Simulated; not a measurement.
## A computed series for HfN: response to strain

Take HfN in the rock salt structure (space group Fm-3m, No. 225; a = 4.526 Å; relaxed with 0.1 eV smearing) as the base. Axes: x, y, z lie along the cube axes.

Strains are applied to the cell and any free atomic positions relax; under biaxial strain the out-of-plane vector relaxes too.

Method: r2SCAN, PAW, 500 eV (spin-orbit coupling left out).

Candidates:
(a) biaxial strain +1.00 %, plane normal [001], relaxed out of plane
(b) biaxial strain +0.50 %, plane normal [001], relaxed out of plane
(c) biaxial strain +3.00 %, plane normal [001], relaxed out of plane
(d) biaxial strain +1.50 %, plane normal [001], relaxed out of plane
(e) biaxial strain +2.00 %, plane normal [001], relaxed out of plane

Problem. Order them by out-of-plane strain, lowest first.

Solution. (c) biaxial strain +3.00 %, plane normal [001], relaxed out of plane (-1.12 %), (e) biaxial strain +2.00 %, plane normal [001], relaxed out of plane (-0.76 %), (d) biaxial strain +1.50 %, plane normal [001], relaxed out of plane (-0.57 %), (a) biaxial strain +1.00 %, plane normal [001], relaxed out of plane (-0.38 %), (b) biaxial strain +0.50 %, plane normal [001], relaxed out of plane (-0.19 %)

No phonon test of stability was made. The final runs are not spin-polarised. An odd electron count without spin: HfN.
